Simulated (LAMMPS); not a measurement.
MD of Ni (fcc) at zero pressure, 864 atoms, as a liquid; each row is its own run.

Computed with classical MD, pair style meam, file Ni.meam; code LAMMPS.

```csv
T (K),viscosity (mPa s)
1730,7.25
1900,6.44
2420,2.78
```

Task: Fit an Arrhenius law, ln y = a + b / x, to these rows (x is the first column, y the second) and predict the run at x = 2160.

Result: Least squares gives a = -1.4529 and b = 6079. The slope times kB gives an activation energy of 0.52 eV. At x = 2160 the fit predicts 3.90 mPa s. The run itself gave 3.8 ± 0.1 mPa s, so the fit is 2.1 % high, within the run's error.

Caution (rows 1730; 2420): enthalpy drifts during the constant-pressure average, so the density at which the viscosity was taken is less certain.

Caution: a run this short can hold a crystal over, or a liquid under, the potential's own melting point, which these runs don't give.
